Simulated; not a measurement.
An input (PBEsol/PAW, no spin-orbit coupling):

Input:
```yaml
crystal:
  lattice:
    - [2.8930495695, 0, 0]
    - [0, 2.8930495695, 0]
    - [0, 0, 2.8930495695]
  atoms:
    - { symbol: Al, position: [0.5, 0.5, 0.5] }
    - { symbol: Ru, position: [0, 0, 0] }
basis: { ecutwfc: 420, ecutrho_ratio: 4, xc_grid: 2, fft_grid_basis: typed }
kpoints: { mp_grid: { grid: [16, 16, 16] } }
hamiltonian:
  xc: pbesol
  dispersion: none
  pseudopotentials: { kind: paw }
scf: { occupations: { method: fermi_dirac, width: 0.05 } }
relax: { f_tol: 0.01, max_steps: 60, cell: { stress_tol: 0.02, p_target: 30 } }
output: { forces: true, stress: true }
checkpoint: { write: state.ck, write_every: 1000 }
```

### Question
Which symmetry and how many k-points will the program report, and about how many plane waves at Γ?

### Answer
Space group Pm-3m (ITA 221) with 48 operations, k-points 165 of 4096, and 461 plane waves at Γ.

### Question
And the relaxed lattice constant at the target pressure?

### Answer
2.871 Å.

Load acts through the strain it causes; cell and atoms are relaxed under it. Stability against distortions was not tested. Competing high-pressure phases were not computed. All final runs are without spin polarisation. The cell was made from AlRu in the CsCl type structure (space group Pm-3m, No. 221) by this change: pressure 30 GPa.
